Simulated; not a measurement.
A relaxation of the atoms of zinc-blende GaP (F-43m before the atoms were displaced, 2 atoms in the cell) with the unnamed code.

Computed with LDA (PW92), PAW files made with PBE (plane waves; the unnamed code).

The change in words: atoms moved at random; relax: default → atoms; relax.f_tol: default → 0.03 eV/Å. Reference geometry:
```
CELL_PARAMETERS angstrom
      0.00000     2.68083     2.68083
      2.68083     0.00000     2.68083
      2.68083     2.68083     0.00000
ATOMIC_POSITIONS crystal
  Ga 0.00000 0.00000 0.00000
  P  0.25000 0.25000 0.25000
```

Reference input (self-consistent single point, DFT, LDA (PW92), plane waves, PAW files made with PBE): basis.ecutwfc = 420 eV; kpoints.mp_grid.grid = 9 9 9; hamiltonian.xc = lda; hamiltonian.pseudopotentials = {kind: paw} (an earlier, softer set of the program's PAW files); scf.occupations.method = fixed. This run's input differs from it in these lines:

Unnamed-code input:
```diff
@@ -7,4 +7,4 @@
   atoms:
-    - { symbol: Ga, position: [0.00000000, 0.00000000, 0.00000000] }
-    - { symbol: P, position: [0.25000000, 0.25000000, 0.25000000] }
+    - { symbol: Ga, position: [-0.00262700, 0.00117300, 0.00074400] }
+    - { symbol: P, position: [0.25262700, 0.24882700, 0.24925600] }
 basis:
@@ -18,2 +18,4 @@
   occupations: { method: fixed }
+relax:
+  f_tol: 0.03
 output:
```

Log, with long lists cut:

```
   [... SCF lines of the steps left out ...]
relax step   1: F+E_penalty+E_count = -4433.76708727 eV  Δ(F+E_penalty+E_count) = +0.000e0 eV  max|allowed force component| = 1.152e-1 eV/Å  Δτ_max = 0.0000 Å  (6 SCF iters, dr2 threshold 2.25e-5 eV, accepted)
relax step   2: F+E_penalty+E_count = -4433.76829668 eV  Δ(F+E_penalty+E_count) = -1.209e-3 eV  max|allowed force component| = 4.994e-2 eV/Å  Δτ_max = 0.0046 Å  (4 SCF iters, accepted)
relax step   3: F+E_penalty+E_count = -4433.76858352 eV  Δ(F+E_penalty+E_count) = -2.868e-4 eV  max|allowed force component| = 1.072e-3 eV/Å  Δτ_max = 0.0035 Å  (4 SCF iters, accepted)
Stability not checked: this state was not tested for a lower state beside it, because too few of the mixer's solves of this state at the end of the SCF gave a …
Free energy (F): -4433.768584 eV
Internal energy: -4433.768584 eV  (E = F + TS)
E sigma→0 (E₀):  -4433.768584 eV
Fermi energy:    7.464183 eV
--- Forces (eV/Å), atoms counted from 1 ---
  atom   1  Ga    -0.00080223     0.00081629     0.00105412
  atom   2  P      0.00084893    -0.00086179    -0.00108900
--- Stress (GPa, compression-positive) ---
        1.551444      -0.003672      -0.002914
       -0.003672       1.551444       0.002868
       -0.002914       0.002868       1.551444
  P = ⅓ Tr σ = 1.5514 GPa (15.514 kbar)
  The stress holds the Pulay correction. Without it, at fixed plane waves, as pw.x and ABINIT print it: P = 1.5305 GPa
--- Relaxed structure (3 steps of the walk, 3 accepted, 0 SCFs on fresh bases) ---
  F+E_penalty+E_count = -4433.76858352 eV   max|allowed force component| = 1.072e-3 eV/Å
  atoms:
    - { symbol: Ga, position: [-2.398925335494148e-5, 5.353644923884353e-6, 9.205221134569407e-6] }
    - { symbol: P, position: [0.25002398925335484, 0.24999464635507612, 0.2499907947788655] }
```

The run converged. 

Summary of the result:
| Quantity | Result |
|---|---|
| Free energy E − TS (on the zero of these files) | -4433.7686 eV |
| Top of the valence band (on the code's own zero) | 7.46 eV |
| Gap on the k-point mesh | 1.36 eV |
| Pressure | 1.55 GPa |
| Largest force (vector length) | 0.002 eV/Å |
| Relaxation steps | 3 |

The starting cell comes from a database of computed structures (which also holds hypothetical and non-ambient phases and stackings), without a prior relaxation at this level. Its lattice was rescaled by a random factor within 2.5 % of one. For this run, on top of that: atoms moved at random. The unnamed code's pressure includes its estimate of the finite-basis (Pulay) stress.

Cost on one core of a shared machine: roughly 80 s.
